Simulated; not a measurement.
## TiZnO3: response to strain

The reference is TiZnO3 (space group R-3, No. 148; a cell from a computed database, its experimental status unchecked).

```yaml
crystal:
  lattice:
    - [2.53037, 1.46091, 4.60759]
    - [-2.53037, 1.46091, 4.60759]
    - [0.00000, -2.92182, 4.60759]
  atoms:
    - { symbol: Ti, position: [0.85401, 0.85401, 0.85401] }
    - { symbol: Ti, position: [0.14599, 0.14599, 0.14599] }
    - { symbol: Zn, position: [0.63934, 0.63934, 0.63934] }
    - { symbol: Zn, position: [0.36066, 0.36066, 0.36066] }
    - { symbol: O, position: [0.22552, 0.56246, 0.94950] }
    - { symbol: O, position: [0.77448, 0.43754, 0.05050] }
    - { symbol: O, position: [0.56246, 0.94950, 0.22552] }
    - { symbol: O, position: [0.43754, 0.05050, 0.77448] }
    - { symbol: O, position: [0.94950, 0.22552, 0.56246] }
    - { symbol: O, position: [0.05050, 0.77448, 0.43754] }
```

Cartesian axes are those of the cell as printed.

Strains are applied to the cell and any free atomic positions relax; under biaxial strain the out-of-plane vector relaxes too.

All numbers come from PBEsol (PAW, no SOC).

The strained runs use another choice of primitive cell than the one printed, with vectors (5.036, 0, 0), (2.518, 4.362, 0) and (2.518, -1.454, 4.627) Å at −0.48 % strain. Their k coordinates can therefore be compared with each other, but not directly with those of the base row: a different label there doesn't mean that a band edge has moved. Band edges are located only to within the spacing of the Γ-centred 8×8×8 mesh.

```tsv
change	gap character	out-of-plane strain
base	indirect, k = (0.125, -1/4, 1/4) in the run's primitive reciprocal basis → k = (0.125, 1/4, -1/4) in the run's primitive reciprocal basis	–
biaxial strain −0.48 %, plane normal [001], relaxed out of plane	indirect, k = (0.125, -1/2, -0.125) in the run's primitive reciprocal basis → k = (0.125, -3/8, 1/4) in the run's primitive reciprocal basis	+0.43 %
biaxial strain +0.31 %, plane normal [001], relaxed out of plane	indirect, k = (0.125, -1/2, -0.125) in the run's primitive reciprocal basis → k = (0.125, -3/8, 1/4) in the run's primitive reciprocal basis	-0.28 %
biaxial strain +0.80 %, plane normal [001], relaxed out of plane	indirect, k = (0.125, -1/2, -0.125) in the run's primitive reciprocal basis → k = (0.125, -3/8, 3/8) in the run's primitive reciprocal basis	-0.70 %
biaxial strain +3.26 %, plane normal [001], relaxed out of plane	indirect, k = (0.125, 1/4, 0.125) in the run's primitive reciprocal basis → F	-2.68 %
```

Stability against distortions was not tested. All final runs are without spin polarisation.
